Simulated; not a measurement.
Terminations of the (100) surface of fcc Cu, measured from the surface 'clean 1x1'. Atoms come from or go to: Au: fcc Au, Co: hcp Co, ferromagnetic, Cu: fcc Cu, In: tetragonal indium, Mo: bcc Mo, Ni: fcc Ni, ferromagnetic, Pt: fcc Pt, Ru: hcp Ru, Si: silicon, Sn: beta tin, Te: trigonal Te, Zn: hcp Zn. ΔE is the energy of forming the row's surface from that one (negative: more stable at these reservoirs); the vacuum level's shift is aligned on the shared bottom. No zero-point or thermal terms. These are constructed structures in small cells; real faces may alloy, dewet or reconstruct in larger ones, and not all known structures of the face are among them. The clean slab has six Cu planes (about 9 Å), and added layers come on top of these; Fermi-Dirac smearing of 0.1 eV. Bottom of the slabs: a bare face, its two planes held. Relaxed from the named starts with such symmetry as they have, on meshes of like density; energies extrapolated to zero smearing; no spin-orbit coupling, no U. Spin-polarised runs, if any, are marked in brackets, and their order is one that fits the cell; the others ran without spin. A dash marks a value that is undefined for that row (no clear gap, or no work function of a gapped slab) or was not read reliably on its mesh.

Calculation: PBE (plane waves to 420 eV, PAW).

```json
[
 {"surface": "p(2x2) layer of Te, one a cell, on the site that continues the host's stacking", "atoms added per 1x1": "+0.25 Te", "ΔE per 1x1 (eV)": "-0.40", "shift of the vacuum level (eV)": "0.16", "work function (eV)": "4.69"},
 {"surface": "a pseudomorphic layer of Zn in the host's stacking", "atoms added per 1x1": "+1 Zn", "ΔE per 1x1 (eV)": "…", "shift of the vacuum level (eV)": "-0.21", "work function (eV)": "4.34"},
 {"surface": "a layer of Ni in place of the second plane [spin start, no net moment]", "atoms added per 1x1": "-1 Cu, +1 Ni", "ΔE per 1x1 (eV)": "…", "shift of the vacuum level (eV)": "0.06", "work function (eV)": "4.61"},
 {"surface": "a layer of In in place of the second plane", "atoms added per 1x1": "-1 Cu, +1 In", "ΔE per 1x1 (eV)": "1.31", "shift of the vacuum level (eV)": "0.41", "work function (eV)": "4.94"},
 {"surface": "a pseudomorphic layer of Mo in the host's stacking", "atoms added per 1x1": "+1 Mo", "ΔE per 1x1 (eV)": "0.88", "shift of the vacuum level (eV)": "0.71", "work function (eV)": "5.18"},
 {"surface": "a pseudomorphic layer of Sn in the host's stacking", "atoms added per 1x1": "+1 Sn", "ΔE per 1x1 (eV)": "…", "shift of the vacuum level (eV)": "-0.84", "work function (eV)": "3.72"},
 {"surface": "a layer of Pt in place of the second plane", "atoms added per 1x1": "-1 Cu, +1 Pt", "ΔE per 1x1 (eV)": "…", "shift of the vacuum level (eV)": "0.24", "work function (eV)": "4.77"},
 {"surface": "a pseudomorphic layer of Si in the host's stacking", "atoms added per 1x1": "+1 Si", "ΔE per 1x1 (eV)": "…", "shift of the vacuum level (eV)": "0.25", "work function (eV)": "4.80"},
 {"surface": "a pseudomorphic layer of Ru in the host's stacking", "atoms added per 1x1": "+1 Ru", "ΔE per 1x1 (eV)": "1.00", "shift of the vacuum level (eV)": "0.69", "work function (eV)": "5.21"},
 {"surface": "p(2x2), one Cu site of the top plane empty", "atoms added per 1x1": "-0.25 Cu", "ΔE per 1x1 (eV)": "0.11", "shift of the vacuum level (eV)": "-0.18", "work function (eV)": "4.35"},
 {"surface": "a layer of Co in place of the second plane [spin, 1.7 μB a cell]", "atoms added per 1x1": "+1 Co, -1 Cu", "ΔE per 1x1 (eV)": "0.41", "shift of the vacuum level (eV)": "-0.07", "work function (eV)": "4.47"},
 {"surface": "a pseudomorphic layer of Au in the host's stacking", "atoms added per 1x1": "+1 Au", "ΔE per 1x1 (eV)": "-0.08", "shift of the vacuum level (eV)": "0.51", "work function (eV)": "5.03"}
]
```

**Question.** Some entries are withheld; supply them.

**Answer.** 
- a pseudomorphic layer of Zn in the host's stacking, ΔE per 1x1 (eV): -0.31
- a layer of Ni in place of the second plane [spin start, no net moment], ΔE per 1x1 (eV): 0.07
- a pseudomorphic layer of Sn in the host's stacking, ΔE per 1x1 (eV): 0.82
- a layer of Pt in place of the second plane, ΔE per 1x1 (eV): -0.01
- a pseudomorphic layer of Si in the host's stacking, ΔE per 1x1 (eV): -0.14
